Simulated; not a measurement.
Take WSe2 in the 2H-MoS2 type structure (space group P6_3/mmc, No. 194; layered, stacked along the Cartesian z axis) as the base.

WSe2 is modelled in the hexagonal space group P6₃/mmc (No. 194), Pearson symbol hP6. Lattice parameters: a = b = 3.2790 Å, c = 12.7858 Å, α = β = 90.00°, γ = 120.00°. W on 2c is coordinated by 6 Se at 2.534 Å (trigonal prismatic). Se on 4f has 3 W at 2.534 Å (trigonal pyramidal). (Neighbours: up to the widest gap in distance over summed covalent radii, below 1.35, at either atom; cation-cation and far metal-metal contacts left out.)

Computed with plane-wave PAW DFT at the PBE-D3(BJ) level (unnamed code 420 eV), no spin-orbit coupling, earlier PAW set.

Before the change:

| Item | Result |
|---|---|
| Volume per atom | 19.84 Å³ |

Perturbation: full substitution Se → C, then cell and atoms are relaxed.

Task: What happens to the volume per atom?

Result: The volume per atom shrinks by 5.96 Å³ (19.84 Å³ → 13.88 Å³).

With W present, leaving out spin-orbit coupling can change the band edges. Whether these cells are dynamically stable was not tested. As relaxed here, WC2 is a hypothetical phase, not in the database extracts checked. The final runs are not spin-polarised. WC2 changed shape or symmetry markedly on relaxing and may have left the parent's structure type.
